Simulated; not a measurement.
For L1₀ (CuAu-type) TiAl, PBE-D3(BJ) (PAW) gives:

```
Quantity                                Result
------------------------------  --------------
lattice constant a                     2.784 Å
c axis length                          4.014 Å
elastic constant C44                   127 GPa
Voigt–Reuss–Hill shear modulus        75.8 GPa
formation enthalpy              -0.418 eV/atom
```

What does HSE06 (plane waves, PAW) give for the same quantities, with the lattice constants taken on a 10×10×6 k mesh and the elastic constants on 12×12×8?


- lattice constant a: 2.801 Å (increases by 0.6 %)
- lattice parameter c: 4.088 Å (rises by 1.8 %)
- elastic constant C44: 125 GPa (hardly moves)
- Voigt–Reuss–Hill shear modulus: 84.5 GPa (rises by 11 %)
- formation enthalpy: -0.451 eV/atom (moves by -0.033 eV/atom)

For comparison: lattice constant a 2.826 Å (measured, temperature not stated, no zero-point or thermal correction, P4/mmm two-atom cell, a_fct/√2; as tabulated in Zope and Mishin (2003), arXiv:cond-mat/0306298); lattice parameter c 4.077 Å (measured, temperature not stated, not corrected to a static lattice; as tabulated in Zope and Mishin (2003), arXiv:cond-mat/0306298); elastic constant C44 109 GPa (measured, 0 K, extrapolated to 0 K, Ti-56 at.% Al crystal; axes of the face-centred tetragonal cell; as tabulated in Qi et al. (2023), arXiv:2305.11825); formation enthalpy -0.38 eV/atom (measured, temperature not stated, not corrected to a static lattice; as tabulated in Zope and Mishin (2003), arXiv:cond-mat/0306298).

Changes are worked out from the printed values.

Unless a cell is named, each level is at its own relaxed cell (PBE-D3(BJ) 15.55, HSE06 16.03 Å³/atom).

The crystal itself was run without spin with PBE-D3(BJ), HSE06; a magnetic state was not tried in these runs.

Caveats: exact exchange on metals is sensitive to the k mesh and can open a false gap (HSE06); the HSE06 cell shape is not converged with the k mesh, as the cell used for the elastic constants (12×12×8) has a = 2.810 Å and c = 4.059 Å, so the split of the expansion between a and c is uncertain; the dispersion coefficients are held fixed in the derivatives (PBE-D3(BJ)); the run warned that the count of filled bands differs between k points (HSE06). The program's density-functional and Hartree–Fock values are scalar-relativistic unless marked +SOC, with PAW data made under PBE.
